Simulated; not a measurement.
Starting structure for Li on the 1x1 (111) surface of fcc Cu, one in a 2x2 cell, started at the site 'hollow Cu-Cu-Cu over Cu at depth 2.1 Å'.

```yaml
crystal:
  lattice:
    - [5.13360, 0.00000, 0.00000]
    - [-2.56680, 4.44582, 0.00000]
    - [0.00000, 0.00000, 25.50000]
  atoms:
    - { symbol: Cu, position: [0.16667, 0.33333, 0.37817] }
    - { symbol: Cu, position: [0.16667, 0.83333, 0.37817] }
    - { symbol: Cu, position: [0.66667, 0.33333, 0.37817] }
    - { symbol: Cu, position: [0.66667, 0.83333, 0.37817] }
    - { symbol: Cu, position: [0.33333, 0.16667, 0.45940] }
    - { symbol: Cu, position: [0.33333, 0.66667, 0.45940] }
    - { symbol: Cu, position: [0.83333, 0.16667, 0.45940] }
    - { symbol: Cu, position: [0.83333, 0.66667, 0.45940] }
    - { symbol: Cu, position: [0.00000, 0.00000, 0.54060] }
    - { symbol: Cu, position: [0.00000, 0.50000, 0.54060] }
    - { symbol: Cu, position: [0.50000, 0.00000, 0.54060] }
    - { symbol: Cu, position: [0.50000, 0.50000, 0.54060] }
    - { symbol: Cu, position: [0.16667, 0.33333, 0.62183] }
    - { symbol: Cu, position: [0.16667, 0.83333, 0.62183] }
    - { symbol: Cu, position: [0.66667, 0.33333, 0.62183] }
    - { symbol: Cu, position: [0.66667, 0.83333, 0.62183] }
    - { symbol: Li, position: [0.00000, 0.00000, 0.70889] }
```

The numbers are results of PBE (plane waves to 420 eV, PAW), not measurements.

Model: 17-atom slab, 6.2 Å thick at the start under the adsorbate (thin: gaps and levels are the slab's own), 6x6x1 mesh, Fermi-Dirac 0.1 eV, dipole correction, 8 atoms held, the rest relaxed; start symmetry kept, larger cells not searched; no spin, no spin-orbit, no U, no dispersion correction. Held atoms (counted from 1): 1, 2, 3, 4, 5, 6, 7, 8.

Question: Which atoms move most when this structure relaxes, how far, and what energy is gained?

Answer: the energy falls by 0.062 eV. At the end it is bonded to 3 Cu. In PBE it is, or lies within 0.03 eV of, the lowest of the starts that converged. Moves over a fifth of the largest (Å, atoms counted from 1):

```
atom    Δx    Δy     Δz
----  ----  ----  -----
Li17  0.00  0.00  -0.19
Cu15  0.00  0.00   0.10
```

Path of the relaxation:

```tsv
step	E − E_final (eV)	largest force component (eV/Å)
1	0.062	0.455
2	0.010	0.222
3	0.004	0.128
4	0.000	0.005
5	0.000	0.005
```
